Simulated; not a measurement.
A self-consistent single point of TiB2 (P6mm, 3 atoms in the cell) with the unnamed code.

Method: PBE (plane waves, PAW; the unnamed code).

```xyz
3
Lattice="1.5074 -2.6109 0.0000 1.5074 2.6109 0.0000 0.0000 0.0000 3.2138" Properties=species:S:1:pos:R:3 pbc="T T T"
Ti     0.0000     0.0000     0.0500
B      1.5074     0.8703     1.6069
B      1.5074    -0.8703     1.6069
```

Reference input (self-consistent single point, DFT, PBE, plane waves, default PAW files): basis.ecutwfc = 30.9 Ry; kpoints.mp_grid.grid = 13 13 10; hamiltonian.xc = pbe; hamiltonian.pseudopotentials = {kind: paw} (the program's default PAW files); scf.occupations.method = fermi_dirac; scf.occupations.width = 0.0073 Ry. This run's input differs from it in these lines:

Unnamed-code input:
```diff
@@ -12,3 +12,3 @@
 kpoints:
-  mp_grid: { grid: [13, 13, 10] }
+  mp_grid: { grid: [8, 8, 6] }
 hamiltonian:
@@ -17,3 +17,3 @@
 scf:
-  occupations: { method: fermi_dirac, width: 0.0073 Ry }
+  occupations: { method: fermi_dirac, width: 0.022 Ry }
 output:
```

The program printed (abridged):

```
SCF iter   1: F=—  HF=-2814.736975 eV  |F-HF|=—  |Δ(HF+E_count)|=         —  Δρ=2.27e-3  dr2=7.44e-4  ethr=1.77e-3  ⟨swp⟩=4.6  Hψ=2630  notcnv=0
all-band conjugate gradients solve this SCF's bands
preconditioner: auto → none
SCF iter   2: F=—  HF=-2814.736549 eV  |F-HF|=—  |Δ(HF+E_count)|=   4.27e-4  Δρ=1.21e-3  dr2=2.35e-4  ethr=4.14e-6  ⟨swp⟩=1.4  Hψ=961  notcnv=0
SCF iter   3: F=—  HF=-2814.736513 eV  |F-HF|=—  |Δ(HF+E_count)|=   3.57e-5  Δρ=1.10e-4  dr2=2.68e-6  ethr=1.31e-6  ⟨swp⟩=2.9  Hψ=964  notcnv=0
SCF iter   4: F=—  HF=-2814.736520 eV  |F-HF|=—  |Δ(HF+E_count)|=   7.40e-6  Δρ=5.08e-5  dr2=7.58e-7  ethr=1.49e-8  ⟨swp⟩=2.3  Hψ=932  notcnv=0
iter 5 did not close the SCF: its close was put off for the readings that it lacked (scf_convergence_deferred on its scf_iter line)
SCF iter   5: F=-2814.736520 eV  HF=-2814.736520 eV  |F-HF|=1.67e-9  |Δ(HF+E_count)|=   3.25e-7  Δρ=5.18e-6  dr2=3.08e-9  ethr=4.21e-9  ⟨swp⟩=2.3  Hψ=847  notcnv=0
SCF iter   6: F=-2814.736520 eV  HF=-2814.736520 eV  |F-HF|=1.14e-10  |Δ(HF+E_count)|=   2.20e-9  Δρ=1.12e-6  dr2=2.23e-10  ethr=1.71e-11  ⟨swp⟩=1.6  Hψ=1734  notcnv=0
SCF 1 converged in 6 iterations: F = -2814.736520 eV  dr2 = 2.23e-10
Free energy (F): -2814.736520 eV
Internal energy: -2814.577357 eV  (E = F + TS)
E sigma→0 (E₀):  -2814.656938 eV
Entropy (-TS):   -0.159163 eV (-53.054 meV/atom)
Fermi energy:    15.344196 eV
--- Forces (eV/Å), atoms counted from 1 ---
  atom   1  Ti    -0.00000000     0.00000000    -0.73997414
  atom   2  B      0.00000000    -0.00000000     0.36998228
  atom   3  B      0.00000000     0.00000000     0.36998228
--- Stress (GPa, compression-positive) ---
        5.668683      -0.000000       0.000000
       -0.000000       5.668683       0.000000
       -0.000000       0.000000       3.647725
  P = ⅓ Tr σ = 4.9950 GPa (49.950 kbar)
  The stress holds the Pulay correction. Without it, at fixed plane waves, as pw.x and ABINIT print it: P = 4.7701 GPa
```

The run converged in 6 iterations. Against the reference run the free energy falls by 20.0 meV/atom, the pressure goes from 4.31 to 5.00 GPa and the largest force goes from 0.756 to 0.740 eV/Å.

The starting cell has typed, rounded lattice constants, without a prior relaxation at this level. Its lattice was rescaled by up to half a per cent. One atom was moved a little off its site on purpose. Spin polarisation is off. With a pressure of about 5 GPa the cell is away from its equilibrium volume at this level. The unnamed code's pressure includes its estimate of the finite-basis (Pulay) stress.
